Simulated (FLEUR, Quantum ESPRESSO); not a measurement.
**One structure in several programs: ErCo2 (Fd-3m, 6 atoms in the cell)**

Self-consistent single point.

```yaml
crystal:
  lattice:
    - [-3.57054, 0.00000, 3.57054]
    - [0.00000, 3.57054, 3.57054]
    - [-3.57054, 3.57054, 0.00000]
  atoms:
    - { symbol: Er, position: [0.00000, 0.00000, 0.00000], spin: 3.0 }
    - { symbol: Er, position: [0.25000, 0.25000, 0.25000], spin: 3.0 }
    - { symbol: Co, position: [0.62500, 0.62500, 0.62500], spin: 3.0 }
    - { symbol: Co, position: [0.12500, 0.62500, 0.62500], spin: 3.0 }
    - { symbol: Co, position: [0.62500, 0.62500, 0.12500], spin: 3.0 }
    - { symbol: Co, position: [0.62500, 0.12500, 0.62500], spin: 3.0 }
```
(The spins are starting values, not results. FLEUR started Er at 2.0 instead.)

All programs got the same cell, k-point mesh and kind of occupations, and parallel starting moments (in Quantum ESPRESSO's words: occupations = smearing; smearing = gaussian; degauss = 0.0073499 Ry; nspin = 2; K_POINTS = automatic 6 6 6 0 0 0); potentials, basis and cutoffs are each program's usual ones.

```json
[
 {"code": "Quantum ESPRESSO", "model": "PBEsol, SSSP 1.1.2 efficiency (PBE) pseudopotentials", "size of the net moment (μB/atom)": "1.65", "cutoff": "50 Ry"},
 {"code": "FLEUR", "model": "PBEsol, all-electron FLAPW (FLEUR), scalar-relativistic valence", "size of the net moment (μB/atom)": "1.64", "cutoff": "Kmax 3.8 1/bohr"}
]
```

The spread over the programs that give each value: size of the net moment within 0.01 μB/atom.

The starting cell comes from a database of computed structures (which also holds hypothetical and non-ambient phases and stackings), without a prior relaxation at this level. Its lattice was rescaled by a random factor within 2.5 % of one. On Quantum ESPRESSO's run: Spin-orbit coupling is off. The magnetic order is the one reached from the typed start, with the Er and Co moments parallel in both programs; others were not searched systematically. Real ErCo2 is a ferrimagnet with Er opposite to Co, so these net moments are not those of its ground state. With U or open f shells several self-consistent states can exist. The f electrons are in the valence without U or exact exchange, which can misplace them near the Fermi level. Spin-orbit terms, which matter for f shells, are left out. With a pressure of about -8 GPa the cell is away from its equilibrium volume at this level.

**Question.** Why do the programs differ, and what cannot be compared?

**Answer.** Differences of this kind can come from the potentials, where these differ, and from what each basis and cutoff leave unconverged. The valence holds different numbers of electrons (Quantum ESPRESSO 112, FLEUR 104). The zero of total energies and Fermi levels follows the potentials and each program's conventions, so they are not compared here. FLEUR treats all electrons, but the usual bases taken here (sphere radii, linearisation, local orbitals, empty states) were not tested for convergence, so the values are no reference for the others. Site moments depend on each program's spheres or projections; the total moment of the cell does not.

Left out of this page: unnamed code (with a known weakness of the program); Elk (stopped by limits of time or memory).
